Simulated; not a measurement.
Input and output of a self-consistent single point for the (101) slab of Y (cut from a parent of space group no. 194; 8 atoms in the cell) (unnamed code).

Method of the run: PBEsol, PAW files made with PBE (plane waves; the unnamed code).

The change in words: lattice scaled in the plane by 0.97. Reference geometry:
```
CELL_PARAMETERS angstrom
      3.64257     0.00000     0.00000
     -1.82129     6.67201     0.00000
      0.00000     0.00000    26.65550
ATOMIC_POSITIONS crystal
  Y  0.83250 0.16242 0.30013
  Y  0.48722 0.47719 0.38828
  Y  0.21881 0.93976 0.40416
  Y  0.86472 0.24660 0.49201
  Y  0.61924 0.71635 0.50808
  Y  0.26892 0.02785 0.59599
  Y  0.99962 0.48710 0.61270
  Y  0.63808 0.80097 0.69866
```

Reference input (self-consistent single point, DFT, PBEsol, plane waves, PAW files made with PBE): kpoints.mp_grid.grid = 6 3 1; hamiltonian.xc = pbesol; hamiltonian.pseudopotentials = {kind: paw} (the program's default PAW files); scf.occupations.method = methfessel_paxton; scf.occupations.width = 0.0147 Ry. This run's input differs from it in these lines:

Unnamed-code input:
```diff
@@ -2,14 +2,14 @@
   lattice:
-    - [3.64257000, 0.00000000, 0.00000000]
-    - [-1.82128500, 6.67201300, 0.00000000]
+    - [3.53329300, 0.00000000, 0.00000000]
+    - [-1.76664600, 6.47185300, 0.00000000]
     - [0.00000000, 0.00000000, 26.65550000]
   atoms:
-    - { symbol: Y, position_ang: [2.73662459, 1.08366168, 8.00022184] }
-    - { symbol: Y, position_ang: [0.90564489, 3.18380454, 10.34971757] }
-    - { symbol: Y, position_ang: [-0.91452730, 6.27007092, 10.77300691] }
-    - { symbol: Y, position_ang: [2.70065604, 1.64533175, 13.11469259] }
-    - { symbol: Y, position_ang: [0.95095846, 4.77948317, 13.54299316] }
-    - { symbol: Y, position_ang: [0.92883714, 0.18578887, 15.88641145] }
-    - { symbol: Y, position_ang: [2.75404519, 3.24996422, 16.33185151] }
-    - { symbol: Y, position_ang: [0.86546735, 5.34408225, 18.62307832] }
+    - { symbol: Y, position_ang: [2.65452601, 1.05115189, 8.00022184] }
+    - { symbol: Y, position_ang: [0.87847581, 3.08829059, 10.34971757] }
+    - { symbol: Y, position_ang: [-0.88709104, 6.08196916, 10.77300691] }
+    - { symbol: Y, position_ang: [2.61963655, 1.59597189, 13.11469259] }
+    - { symbol: Y, position_ang: [0.92243010, 4.63609895, 13.54299316] }
+    - { symbol: Y, position_ang: [0.90097206, 0.18021522, 15.88641145] }
+    - { symbol: Y, position_ang: [2.67142415, 3.15246548, 16.33185151] }
+    - { symbol: Y, position_ang: [0.83950375, 5.18376010, 18.62307832] }
 kpoints:
```

Log, with long lists cut:

```
SCF iter   1: F=—  HF=-30361.786182 eV  |F-HF|=—  |Δ(HF+E_count)|=         —  Δρ=2.16e-2  dr2=8.82e1  ethr=3.10e-3  ⟨swp⟩=8.5  Hψ=2448  notcnv=0
all-band conjugate gradients solve this SCF's bands
preconditioner: auto → LDOS
SCF iter   2: F=—  HF=-30360.202251 eV  |F-HF|=—  |Δ(HF+E_count)|=    1.58e0  S|Δr|=    0.00e0  Δρ=2.96e-2  dr2=1.56e2  ethr=3.10e-3  ⟨swp⟩=9.0  Hψ=2923  notcnv=0  defer=3
   [... lines left out ...]
SCF iter  11: F=—  HF=-30356.406162 eV  |F-HF|=—  |Δ(HF+E_count)|=   2.20e-5  S|Δr|=    0.00e0  Δρ=8.85e-6  dr2=1.47e-6  ethr=5.63e-8  ⟨swp⟩=2.5  Hψ=649  notcnv=0
SCF iter  12: F=—  HF=-30356.406163 eV  |F-HF|=—  |Δ(HF+E_count)|=   2.63e-7  S|Δr|=    0.00e0  Δρ=2.92e-6  dr2=1.69e-7  ethr=1.67e-9  ⟨swp⟩=3.9  Hψ=985  notcnv=0
SCF iter  13: F=-30356.406163 eV  HF=-30356.406163 eV  |F-HF|=1.22e-8  |Δ(HF+E_count)|=   3.29e-9  S|Δr|=    0.00e0  Δρ=1.27e-6  dr2=2.15e-8  ethr=1.14e-10  ⟨swp⟩=19.6  Hψ=2888  notcnv=0
SCF 1 converged in 13 iterations: F = -30356.406163 eV  dr2 = 2.15e-8
Stability not checked (fill_not_monotonic)
Free energy (F): -30356.406163 eV
Internal energy: -30356.397001 eV  (E = F + TS)
E sigma→0 (E₀):  -30356.403872 eV
Entropy (-TS):   -0.009162 eV (-1.145 meV/atom)
Fermi energy:    2.402209 eV
--- Forces (eV/Å), atoms counted from 1 ---
  atom   1  Y     -0.01254078    -0.11429999     0.66401054
  atom   2  Y     -0.00607170    -0.20831567    -0.16226008
  atom   3  Y      0.00552891     0.39535291    -0.17653679
  atom   4  Y      0.10274285     0.10563538    -0.19357532
   [... lines left out ...]
  atom   8  Y      0.09109661     0.14943934    -0.58592903
--- Stress (GPa, compression-positive) ---
       -0.374906       0.002439       0.067559
        0.002439      -1.586404       0.119906
        0.067559       0.119906      -1.309969
  P = ⅓ Tr σ = -1.0904 GPa (-10.904 kbar)
  The stress holds the Pulay correction. Without it, at fixed plane waves, as pw.x and ABINIT print it: P = -1.0920 GPa
```

The run converged in 13 iterations. Against the reference run the free energy falls by 43.3 meV/atom and the largest force goes from 0.779 to 0.674 eV/Å.

The starting cell comes from a database of computed structures (which also holds hypothetical and non-ambient phases and stackings), without a prior relaxation at this level. The slab is cut from that crystal, and its faces are unrelaxed. Its atoms were displaced at random. For this run, on top of that: lattice scaled in the plane by 0.97.
